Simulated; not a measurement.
A periodic model of amorphous hafnium silicate (Hf$_{18}$O$_{38}$Si): The frame is taken from the quench, at a set temperature of 300 K (mean kinetic temperature of the stretch 326 K), run with the CHGNet potential and a short-range wall. O atoms were pushed apart under 1.9 Å during the dynamics, to hinder bonds among them. The volume is set by the preparation, not predicted. It is a model cell: composition and starting density were chosen by hand, and all elements were melted together. The stretch lasted under a few ps.

```yaml
crystal:
  lattice:
    - [9.05510, 0.00000, 0.00000]
    - [0.00000, 9.05510, 0.00000]
    - [0.00000, 0.00000, 9.05510]
  atoms:
    - { symbol: Hf, position: [0.15949, 0.13309, 0.05819] }
    - { symbol: Hf, position: [0.31369, 0.92845, 0.79396] }
    - { symbol: Hf, position: [0.88843, 0.23134, 0.83466] }
    - { symbol: Hf, position: [0.96246, 0.80388, 0.88241] }
    - { symbol: Hf, position: [0.78792, 0.72129, 0.51094] }
    - { symbol: Hf, position: [0.86717, 0.03916, 0.23129] }
    - { symbol: Hf, position: [0.17672, 0.62885, 0.60952] }
    - { symbol: Hf, position: [0.25622, 0.60470, 0.25105] }
    - { symbol: Hf, position: [0.61958, 0.40570, 0.40982] }
    - { symbol: Hf, position: [0.13687, 0.96901, 0.46524] }
    - { symbol: Hf, position: [0.85862, 0.47612, 0.12760] }
    - { symbol: Hf, position: [0.95731, 0.36409, 0.45745] }
    - { symbol: Hf, position: [0.57360, 0.62635, 0.80018] }
    - { symbol: Hf, position: [0.50869, 0.25270, 0.04245] }
    - { symbol: Hf, position: [0.23337, 0.44302, 0.90844] }
    - { symbol: Hf, position: [0.29792, 0.27970, 0.50202] }
    - { symbol: Hf, position: [0.56321, 0.04600, 0.40893] }
    - { symbol: Hf, position: [0.61460, 0.81246, 0.11010] }
    - { symbol: O, position: [0.86076, 0.85112, 0.08418] }
    - { symbol: O, position: [0.07780, 0.54585, 0.11433] }
    - { symbol: O, position: [0.39911, 0.72319, 0.13850] }
    - { symbol: O, position: [0.68430, 0.62943, 0.01286] }
    - { symbol: O, position: [0.08882, 0.02815, 0.24919] }
    - { symbol: O, position: [0.52285, 0.25353, 0.54692] }
    - { symbol: O, position: [0.42209, 0.45448, 0.34639] }
    - { symbol: O, position: [0.36179, 0.10048, 0.36134] }
    - { symbol: O, position: [0.79322, 0.72011, 0.73977] }
    - { symbol: O, position: [0.93180, 0.14360, 0.04751] }
    - { symbol: O, position: [0.63725, 0.16325, 0.86081] }
    - { symbol: O, position: [0.36345, 0.09603, 0.94537] }
    - { symbol: O, position: [0.61165, 0.04552, 0.15313] }
    - { symbol: O, position: [0.63479, 0.82847, 0.34623] }
    - { symbol: O, position: [0.93635, 0.31224, 0.24613] }
    - { symbol: O, position: [0.74605, 0.17485, 0.38572] }
    - { symbol: O, position: [0.21672, 0.75778, 0.40947] }
    - { symbol: O, position: [0.11273, 0.84718, 0.66481] }
    - { symbol: O, position: [0.85568, 0.31604, 0.64071] }
    - { symbol: O, position: [0.37815, 0.71394, 0.73216] }
    - { symbol: O, position: [0.29684, 0.07047, 0.63218] }
    - { symbol: O, position: [0.61874, 0.95200, 0.61079] }
    - { symbol: O, position: [0.55890, 0.86857, 0.87493] }
    - { symbol: O, position: [0.84153, 0.40563, 0.92790] }
    - { symbol: O, position: [0.11059, 0.62489, 0.83997] }
    - { symbol: O, position: [0.79753, 0.55539, 0.34685] }
    - { symbol: O, position: [0.13576, 0.94497, 0.93364] }
    - { symbol: O, position: [0.61347, 0.56102, 0.58269] }
    - { symbol: O, position: [0.84718, 0.99171, 0.79516] }
    - { symbol: O, position: [0.10785, 0.25680, 0.86496] }
    - { symbol: O, position: [0.24397, 0.41350, 0.67866] }
    - { symbol: O, position: [0.45999, 0.43406, 0.89851] }
    - { symbol: O, position: [0.92899, 0.89371, 0.42600] }
    - { symbol: O, position: [0.96330, 0.59319, 0.55379] }
    - { symbol: O, position: [0.08577, 0.18913, 0.49383] }
    - { symbol: O, position: [0.28895, 0.32239, 0.10015] }
    - { symbol: O, position: [0.64629, 0.36097, 0.17448] }
    - { symbol: O, position: [0.16782, 0.45653, 0.41275] }
    - { symbol: Si, position: [0.66833, 0.99737, 0.78501] }
```

The numbers are results of PBE, scalar-relativistic without spin-orbit coupling (plane waves to 420 eV, PAW), not measurements. Sampling: the zone centre alone; Fermi-Dirac width 0.02 eV; no spin polarisation.

### Question
What static pressure (without the ions' kinetic part) does the frame have on this sampling and cutoff?

### Answer
-0.70 GPa

### Question
What forces act on the atoms?

### Answer

| atom | Fx | Fy | Fz |
|---|---|---|---|
| Hf1 | -0.12 | -0.31 | 0.21 |
| Hf2 | -0.27 | 1.06 | -0.03 |
| Hf3 | -0.18 | -1.75 | -1.04 |
| Hf4 | -0.26 | -0.21 | -0.67 |
| Hf5 | -0.28 | 0.77 | -0.21 |
| Hf6 | -0.30 | 0.72 | 0.02 |
| Hf7 | -0.63 | -0.33 | -0.26 |
| Hf8 | 0.19 | -1.13 | 0.59 |
| Hf9 | -0.72 | -0.51 | 0.36 |
| Hf10 | 0.46 | 0.06 | 0.12 |
| Hf11 | -0.90 | 0.72 | 0.58 |
| Hf12 | 0.78 | 1.37 | 0.21 |
| Hf13 | 1.21 | -0.75 | -0.54 |
| Hf14 | 0.78 | -0.79 | -1.18 |
| Hf15 | -1.42 | -0.08 | -1.16 |
| Hf16 | 1.57 | 0.38 | 0.07 |
| Hf17 | 1.17 | -0.09 | 0.95 |
| Hf18 | -1.17 | 0.22 | 1.71 |
| O19 | -0.65 | -0.13 | -0.01 |
| O20 | 1.09 | 0.84 | 0.11 |
| O21 | 0.71 | 0.14 | -0.63 |
| O22 | -0.19 | 0.01 | -0.36 |
| O23 | 0.99 | 0.08 | -0.87 |
| O24 | -0.27 | 0.09 | -1.02 |
| O25 | -0.62 | 0.60 | -0.03 |
| O26 | -1.54 | -0.08 | -0.87 |
| O27 | -0.44 | 0.14 | 0.86 |
| O28 | -0.19 | -1.03 | -0.48 |
| O29 | 0.66 | -0.64 | -0.38 |
| O30 | -0.11 | -0.52 | 0.64 |
| O31 | 0.08 | -0.02 | 0.28 |
| O32 | 0.38 | 0.06 | -0.78 |
| O33 | 0.46 | -0.32 | 0.01 |
| O34 | -0.24 | -0.36 | -0.06 |
| O35 | 0.71 | -0.73 | -0.19 |
| O36 | 0.14 | 0.05 | 0.63 |
| O37 | -0.70 | -0.03 | -0.68 |
| O38 | -0.25 | -0.44 | -0.07 |
| O39 | -0.09 | -0.95 | 0.28 |
| O40 | 0.31 | 0.48 | 1.29 |
| O41 | 0.66 | 0.52 | 0.43 |
| O42 | -0.77 | 1.89 | 0.64 |
| O43 | -0.16 | 0.11 | -0.03 |
| O44 | -0.49 | -0.71 | -0.20 |
| O45 | -0.35 | -1.20 | -0.13 |
| O46 | 0.32 | 0.68 | 0.36 |
| O47 | 0.65 | -0.03 | 0.24 |
| O48 | 1.03 | 0.75 | 0.88 |
| O49 | 0.46 | 1.12 | 0.51 |
| O50 | 0.51 | 0.92 | -0.28 |
| O51 | -1.25 | -0.12 | 0.25 |
| O52 | 1.30 | -0.45 | 0.26 |
| O53 | 0.22 | -0.38 | 0.13 |
| O54 | 0.13 | -0.02 | 0.08 |
| O55 | -0.16 | 0.25 | 0.16 |
| O56 | -0.60 | 0.19 | 0.45 |
| Si57 | -1.63 | -0.13 | -1.19 |
(forces in eV/Å)
